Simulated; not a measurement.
Step by step: formation energy of MgC6 (P6/mmm) from the elements

This concerns the formation energy of MgC6 (P6/mmm) from the elements. Reaction: Mg (hcp) + 6 C (graphite) → MgC6 (P6/mmm). A negative value means that the right-hand side lies lower. The value is per atom of the solid.

MgC6 (P6/mmm), 7 atoms in the cell; this is a structure built by hand that this text hasn't matched to a measured one. Conventional cell: a = 4.353 Å, b = 4.353 Å, c = 3.797 Å, α = 90.00°, β = 90.00°, γ = 120.00°.

The program with PAW potentials; structures come from PBE+D3(BJ) relaxations, nuclei static, no net charge. The program runs with its default PAW set. Other levels take these structures. The lattices are those relaxed with PBE+D3(BJ), so at other levels the solids can be strained. A dispersion term (D3(BJ), or D4 for r2SCAN) was computed beside these levels and is taken off wherever the name lacks it.

Total energies of the cells in eV, at zero smearing width. They compare only within one column; the weights balance every element.

| cell | atoms | weight | PBE |
|---|---|---|---|
| MgC6 (P6/mmm) | 7 | +2 | -3427.62922 |
| Mg (hcp) | 2 | −1 | -3847.59020 |
| C (graphite) | 4 | −3 | -1003.71719 |

PBE: 2 × (-3427.62922) − (-3847.59020) − 3 × (-1003.71719) = 3.483 eV; dividing by 14 atoms gives 0.25 eV/atom.

What follows from the PBE value: A formula unit of MgC6 has 7 atoms, so it forms with 0.2488 × 7 = 1.742 eV, or 168.1 kJ/mol at 96.485 kJ/mol per eV.
